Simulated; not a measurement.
A bare Na wire along [111], 19 atoms a period, relaxed period 3.626 Å, atoms kept at their unstrained sideways positions and fractional heights at each strain.

```
strain  energy (meV a period)  axial force (nN)
------  ---------------------  ----------------
-0.015                  +10.3             -0.61
+0.015                   +7.7             +0.45
```

Method: PBE (plane waves to 420 eV, PAW). Mesh 1×1×18. No spin polarisation. Periodic along z alone, with about 11 Å of vacuum beside it. An idealised model, cut from the bulk lattice. The wire can't thin when stretched or thicken when compressed, so the stiffness leaves out this sideways (Poisson) relaxation, which would lower it. Buckling under compression is shut out too. Energies are free energies at a Fermi–Dirac width of 0.05 eV, from the unstrained cell.

Largest distance between nuclei across the axis 13.3 Å.

### Question
Work out the axial stiffness dF/dε in two ways, and what it means for a modulus.

### Answer
From the forces: (+0.45 − (-0.61))/0.030 = 35.3 nN. From the energies: (E₊ + E₋)/(ε² c) = 0.0180 eV/(0.015² × 3.626 Å) = 22.06 eV/Å = 35.3 nN. The two agree to within 1 %. A modulus needs an area, which is a convention at this size: a disc as wide as the nuclei (13.3 Å) gives 25 GPa, one 2.5 Å wider 18 GPa. Both are for a wire of fixed width, so neither is a true Young's modulus, for which the sides must be free to relax.
